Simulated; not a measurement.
Step 1 of the relaxation of C interstitial started as a split pair with N in zinc-blende GaN, charge +1: positions (Å) and forces (eV/Å). Computed with PBE, PAW (plane waves to 420 eV). 2×2×2 shifted k-points, spin-polarised from a moment of 1 μB. The relaxation began from the geometry relaxed at the charge before, with small random moves. Other starts of this defect can end lower.

```
65
Lattice="9.0971 0.0000 0.0000 0.0000 0.0000 -9.0971 0.0000 9.0971 0.0000" Properties=species:S:1:pos:R:3:forces:R:3 pbc="T T T"
Ga    -0.0093    -0.0317     0.0463    0.0176   -0.2135   -0.5801
Ga    -0.1124     2.0927    -2.3997   -0.9516   -0.6945   -0.6223
Ga     2.3589     2.0697     0.1305    0.8739   -0.2462    0.6183
Ga     2.2716    -0.0062    -2.3080    0.2813   -0.4910    0.5600
N      1.1130     1.0572    -3.4615    0.6131    0.4662   -0.0192
N      3.4744     1.0517    -1.1050   -0.5039    0.6187   -0.8008
N      3.4285     3.4512    -3.4130   -0.5871   -0.2576    0.5615
Ga    -0.1221     4.7486     0.1447   -0.9751    0.7501    0.8509
Ga    -0.0024     6.8272    -2.3220   -0.0057    0.3652    0.5366
Ga     2.2731     6.8013     0.0265    0.2228    0.7026   -0.0077
Ga     2.3811     4.7947    -2.3951    1.8066    0.4432   -1.5448
N      1.1439     7.9453    -1.1323   -0.1563   -0.0300   -0.0596
N      1.1615     5.7650    -3.5133   -0.4553   -0.2594    0.6734
N      3.4762     5.7320    -1.1203   -0.1412    0.2428   -0.0850
N      3.4317     7.9527    -3.4245   -0.0937    0.1043    0.0373
Ga    -0.0101    -0.0315    -4.5883   -0.3309   -0.0117   -0.2063
Ga    -0.0187     2.2754    -6.8343    0.4219   -0.1696    0.6952
Ga     2.2851     2.2935    -4.5235   -0.2006   -0.2408   -0.5037
Ga     2.3009    -0.0306    -6.7821    0.2504   -0.1932    0.2731
N      1.1353     3.3997    -5.6853   -0.0911    0.0819    0.0825
N      1.1251     1.0408    -7.8589   -0.2269    0.5823   -0.6467
N      3.4263     1.1431    -5.6762   -0.2186    0.1116    0.1604
N      3.4167     3.4109    -7.9284   -0.2841   -0.2373   -0.7762
Ga     0.0199     4.5637    -4.5242   -0.1082   -0.3745   -0.7957
Ga    -0.0108     6.8484    -6.7782   -0.4212    0.2482    0.3421
Ga     2.2972     6.8545    -4.5975    0.4796    0.1879   -0.3318
Ga     2.2502     4.5314    -6.8501    0.3976    0.0293    0.9253
N      1.1364     7.9595    -5.6812    0.0568    0.0422   -0.0561
N      1.1317     5.7540    -7.8448    0.0127   -0.4095   -0.9859
N      3.4212     5.6758    -5.6901   -0.1387   -0.1541   -0.1322
N      3.4317     7.9548    -7.9347   -0.0920   -0.1629   -0.1985
Ga     4.5956    -0.0308     0.0191   -0.0278   -0.0625    0.3895
Ga     4.5623     2.2693    -2.2877   -0.1170    0.0329    0.5458
Ga     6.8748     2.2670    -0.0111   -1.2116    0.1174    0.0846
Ga     6.7880    -0.0278    -2.2879   -0.0236   -0.1226   -0.2058
N      5.6886     3.4010    -1.1416    0.1815    0.1191    0.1093
N      5.6836     1.1408    -3.4153    0.0594   -0.0305   -0.0500
N      7.8796     1.0793    -1.1338    0.9782   -0.1059    0.0804
N      7.9695     3.3787    -3.4439    0.1800    0.3827    0.4688
Ga     4.5610     4.5714     0.0053    0.0568   -0.7550   -0.1309
Ga     4.5949     6.8513    -2.2866   -0.0520   -0.0708   -0.1122
Ga     6.7818     6.8497     0.0204    0.0357   -0.0665   -0.0684
Ga     6.8320     4.5234    -2.3011   -0.2058    0.1374    0.4024
N      5.6860     7.9649    -1.1386    0.1206   -0.1609    0.0446
N      5.6996     5.6732    -3.4213   -0.0330    0.0074    0.1065
N      7.9127     5.7444    -1.1420    0.1248   -0.3429   -0.1379
N      7.9489     7.9546    -3.4294   -0.0177    0.1039    0.0389
Ga     4.5564     0.0081    -4.5563    0.0764   -0.1443   -0.0692
Ga     4.5572     2.2742    -6.8159    0.1610   -0.1093    0.0934
Ga     6.8200     2.2730    -4.5517   -0.1915   -0.2658   -0.4486
Ga     6.8239     0.0069    -6.8191   -0.2782   -0.0393    0.1495
N      5.6883     3.3997    -5.6858    0.0923    0.0896    0.0404
N      5.6958     1.1473    -7.9499    0.1676    0.0370   -0.1735
N      7.9570     1.1411    -5.6993   -0.0288   -0.0283    0.1926
N      7.9511     3.4058    -7.9451    0.5324    0.3423   -0.5483
Ga     4.5642     4.5421    -4.5636    0.1216    0.3010   -0.2693
Ga     4.5622     6.8054    -6.8125   -0.1131    0.1282    0.1256
Ga     6.8214     6.8136    -4.5531   -0.1660    0.0537   -0.1716
Ga     6.8190     4.5432    -6.8077   -0.3221    0.0498    0.2236
N      5.6836     7.9567    -5.6848    0.1721    0.0108    0.0142
N      5.6785     5.6671    -7.9506    0.3057    0.1652   -0.0008
N      7.9519     5.6687    -5.6823    0.1676    0.0703    0.1351
N      7.9402     7.9506    -7.9432    0.0481   -0.1078    0.0665
N      1.1768     4.1987    -1.1373   -0.7427   -4.2300    0.5003
C      1.1230     2.8830    -1.1657    0.4971    3.6632    0.6106
```

The cell's energy here lies 0.77 eV above the relaxed end, reached after 5 steps.
